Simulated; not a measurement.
# Worked example: self-consistent single point of AgI (F-43m, 2 atoms in the cell) in the unnamed code

Method: PBE, PAW files (plane waves; the unnamed code).

Input as run:

Unnamed-code input:
```yaml
# AgI
crystal:
  lattice:
    - [0.000000, 3.226299, 3.226299]
    - [3.226299, 0.000000, 3.226299]
    - [3.226299, 3.226299, 0.000000]
  atoms:
    - { symbol: Ag, position: [0.000000, 0.000000, 0.000000] }
    - { symbol: I, position: [0.750000, 0.750000, 0.750000] }
kpoints:
  mp_grid: { grid: [9, 9, 9] }
hamiltonian:
  xc: pbe
  pseudopotentials: { paw: { folder: ./paw }, kind: paw }
scf:
  occupations: { method: fermi_dirac, width: 0.01 }
output:
  forces: true
  eigenvalues: true
  stress: true
```

Log, with long lists cut:

```
WARN basis.ecutwfc = 420 eV, the default
WARN dft: RAYON_NUM_THREADS=1 ignored (pool sized by the plan → 1); use --threads N
Pseudopotentials: kind: paw
Pseudopotential: Ag, paw, valence charge 19
Pseudopotential: I, paw, valence charge 17
Crystal: 2 atoms, lattice volume = 67.165 Å³
Basis set: ecut = 420 eV, 1363 PW (Γ), exchange–correlation on 64×64×64 points (8 copies of the dense FFT grid, shifted against one another)
Bands: 22, of which v1, the nominal top of the filled ones, is band 18 counted from 1 (17 counted from 0)
Symmetry: 24 space group operations
Space group: F-43m (ITA 216), of the structure as read, at distance tolerance 4.1e-5 Å
k-points: 35 of 729 (time reversal used)
Initial density: superposition of atomic densities (chi_scale 0.1, normalization cell, long waves kept (reshape's long-wave potential 0.00 eV rms))
Initial wavefunctions: pseudopotential atomic-orbital guess
Eigensolver: davidson
Functional: x = pbe(κ = 0.804, μ = 0.2195149727645171), c = pbe(β = 0.06672455060314922)
SCF iter   1: F=—  HF=-15104.893890 eV  |F-HF|=—  |Δ(HF+E_count)|=         —  Δρ=4.69e-2  dr2=2.33e0  ethr=3.10e-3  ⟨swp⟩=6.5  Hψ=3825  notcnv=0
all-band conjugate gradients solve this SCF's bands
preconditioner: auto → none
SCF iter   2: F=—  HF=-15104.298512 eV  |F-HF|=—  |Δ(HF+E_count)|=   5.95e-1  Δρ=3.15e-2  dr2=6.75e-1  ethr=3.10e-3  ⟨swp⟩=3.3  Hψ=1985  notcnv=0
SCF iter   3: F=—  HF=-15104.123568 eV  |F-HF|=—  |Δ(HF+E_count)|=   1.75e-1  Δρ=4.48e-3  dr2=1.11e-2  ethr=1.88e-3  ⟨swp⟩=3.0  Hψ=1543  notcnv=0
SCF iter   4: F=—  HF=-15104.129916 eV  |F-HF|=—  |Δ(HF+E_count)|=   6.35e-3  Δρ=2.22e-3  dr2=2.17e-3  ethr=3.09e-5  ⟨swp⟩=3.0  Hψ=1340  notcnv=0
SCF iter   5: F=—  HF=-15104.132104 eV  |F-HF|=—  |Δ(HF+E_count)|=   2.19e-3  Δρ=2.59e-4  dr2=3.94e-5  ethr=6.04e-6  ⟨swp⟩=2.2  Hψ=1514  notcnv=0
SCF iter   6: F=—  HF=-15104.132124 eV  |F-HF|=—  |Δ(HF+E_count)|=   1.99e-5  Δρ=3.52e-5  dr2=1.76e-6  ethr=1.09e-7  ⟨swp⟩=2.0  Hψ=1094  notcnv=0
SCF iter   7: F=—  HF=-15104.132123 eV  |F-HF|=—  |Δ(HF+E_count)|=   5.33e-7  Δρ=1.00e-5  dr2=1.18e-7  ethr=4.90e-9  ⟨swp⟩=2.0  Hψ=949  notcnv=0
SCF iter   8: F=-15104.132123 eV  HF=-15104.132123 eV  |F-HF|=3.53e-10  |Δ(HF+E_count)|=   1.91e-9  Δρ=1.28e-6  dr2=1.98e-9  ethr=2.78e-10  ⟨swp⟩=6.7  Hψ=3338  notcnv=0
SCF 1 converged in 8 iterations: F = -15104.132123 eV  dr2 = 1.98e-9
SCF converged after 8 iterations
Free energy (F): -15104.132123 eV
Harris-Foulkes:  -15104.132123 eV  (|F-HF|=3.53e-10)
Internal energy: -15104.132123 eV  (E = F + TS)
E sigma→0 (E₀):  -15104.132123 eV
Fermi energy:    7.799288 eV
--- Per-component energies (eV) ---
  E_band       = -771.174019
  E_kinetic    = 628.372120
  E_local      = -5535.527251  (includes V_loc(G=0)·N_el)
  E_nonlocal   = 148.404382
  E_hartree    = 2565.088134
  E_xc         = -266.148101
  E_vxc        = -311.226976  (∫ρ·V_xc dr)
  E_paw        = -8741.007990  (= ΣΔE_a)
  E_vpaw       = -831.366631  (= ΣTr[D̂ρ^β])
  E_aug_tail   = -0.002070  (compensation charges beyond the density's cutoff)
  E_ewald      = -3903.311348
  E_smearing   = -0.000000  (= −TS)
  E_closure    = 0.000000  (closes the sum)
  Σ components = -15104.132123   (vs F -15104.132123, Δ=0.00e0)
--- Forces (eV/Å), atoms counted from 1 ---
  atom   1  Ag    -0.00000000    -0.00000000    -0.00000000
  atom   2  I      0.00000000    -0.00000000    -0.00000000
  max |Σ_I F_I| component: 1.27e-16 eV/Å
--- Stress (GPa, compression-positive) ---
        2.600922       0.000000      -0.000000
       -0.000000       2.600922       0.000000
       -0.000000       0.000000       2.600922
  P = ⅓ Tr σ = 2.6009 GPa (26.009 kbar)
  The stress holds the Pulay correction. Without it, at fixed plane waves, as pw.x and ABINIT print it: P = 2.5637 GPa
--- Band table (eV; the first three rows and the last of 35) ---
  k-point 0: bands = ["-83.5161", "-47.0267", "-47.0267", "-47.0267", "-37.7646", "-37.7646", "-37.7646", "-37.7609", "-37.7609", "-5.7967", "2.7859", "2.7859", "2.7859", "3.9694", "3.9694", "7.1248", "7.1248", "7.1248", "8.4628", "12.8586", [...]
  k-point 1: bands = ["-83.5160", "-47.0267", "-47.0267", "-47.0267", "-37.7646", "-37.7646", "-37.7646", "-37.7609", "-37.7609", "-5.7626", "2.7659", "2.8082", "2.8082", "3.9661", "3.9661", "6.5331", "7.0329", "7.0329", "8.9967", "12.6732", [...]
  k-point 2: bands = ["-83.5160", "-47.0267", "-47.0267", "-47.0267", "-37.7647", "-37.7646", "-37.7646", "-37.7609", "-37.7609", "-5.6741", "2.7363", "2.8634", "2.8634", "3.9645", "3.9645", "5.5968", "6.8082", "6.8082", "9.6395", "12.7187", [...]
  k-point 34: bands = ["-83.5160", "-47.0268", "-47.0268", "-47.0267", "-37.7649", "-37.7647", "-37.7645", "-37.7609", "-37.7608", "-5.3946", "2.8266", "3.0604", "3.2960", "3.9132", "4.1211", "4.3444", "4.9729", "5.5165", "11.8257", "12.2553", [...]
```

The run converged in 8 iterations.

The starting cell comes from a database of computed structures (which also holds hypothetical and non-ambient phases and stackings), without a prior relaxation at this level. Its lattice was rescaled by a random factor within 2.5 % of one. Spin-orbit coupling is off. The unnamed code's pressure includes its estimate of the finite-basis (Pulay) stress.
